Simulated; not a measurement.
The reference is SiGe in the wurtzite structure (space group P6_3mc, No. 186; a = 3.900 Å, c = 6.443 Å; a model cell, its experimental status unchecked).

Modification: a negative pressure, −1 GPa.

Levels (PAW, earlier PAW set): PBEsol (420 eV, no SOC); PBEsol+SOC (420 eV, spin-orbit coupling included).

The geometry is relaxed with PBEsol.

| Item | Value |
|---|---|
| PBEsol lowest conduction level above the VBM at special points | M 0.37 eV; Γ 0.37 eV; L 0.61 eV; K 1.01 eV |
| PBEsol gap character | VBM at Γ; conduction minima at Γ and M tied within 0.01 eV, so neither clearly direct nor indirect |
| PBEsol width of the top valence band | 3.43 eV |

Q: What does PBEsol+SOC give at this geometry for the lowest conduction level above the VBM at special points, hole mass, gap character and width of the top valence band?

A: The lowest conduction level above the VBM at special points changes from M 0.37 eV; Γ 0.37 eV; L 0.61 eV; K 1.01 eV to M 0.31 eV; Γ 0.31 eV; L 0.55 eV; K 0.95 eV; the hole mass comes out as 0.51 mₑ along c, 0.12 mₑ across (at Γ); the gap character stays a near tie between direct at Γ and indirect from Γ to M, with M lower by far less than 0.01 eV; the width of the top valence band goes up by 0.04 eV (3.43 eV → 3.47 eV).

Single points use the geometry relaxed with PBEsol. The spin-orbit shifts are approximate. Load acts through the strain it causes; cell and atoms are relaxed under it. Masses are band curvatures over ±0.01 Å⁻¹ around the edge. No phonon test of stability was made.
